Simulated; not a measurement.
Antifluorite Rb2S

Calculation: r²SCAN (plane waves, PAW).

Settings: plane-wave cutoff 560 eV, 8×8×8 k mesh, Fermi–Dirac smearing 0.01 eV, scalar-relativistic PAW data made under PBE.

Cell (relaxed at this level):

```
CELL_PARAMETERS angstrom
      0.00000     3.88531     3.88531
      3.88531     0.00000     3.88531
      3.88531     3.88531     0.00000
ATOMIC_POSITIONS crystal
  Rb 0.75000 0.75000 0.75000
  Rb 0.25000 0.25000 0.25000
  S  0.00000 0.00000 0.00000
```

For antifluorite Rb2S, the band gap is 2.36 eV (on the SCF k mesh) and the bulk modulus is 17.6 GPa.

Note: the bulk modulus is −V dP/dV from two relaxed cells at ±2 % in volume.

Spin–orbit coupling is not included.

Static lattice: no zero-point or thermal effects.

Computing time: about 24 core-seconds (a rough figure).
